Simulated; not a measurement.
Defect calculation: Be on the B site + 1 H in zinc-blende BAs

The numbers are results of PBE, PAW (plane waves to 420 eV), not measurements. Set-up: 64-site cell; 2×2×2 shifted k-points; start: the B site; H at the bond centre; finite-size errors of tenths of an eV.

Neighbours after relaxation, in Å: of the Be atom: H 1.38, As 2.11, As 2.11, As 2.25, As 2.32; of the H atom: Be 1.38, As 1.76, As 1.88, B 2.66, B 2.66, B 2.73, B 2.73.

The name describes the start; the neighbours show where the atoms ended.

| charge | moment (μB) | largest move off a lattice site (Å) |
|---|---|---|
| 0 | not spin-polarised | 0.16 |

No other site or start that was run ended lower by more than 0.1 eV.
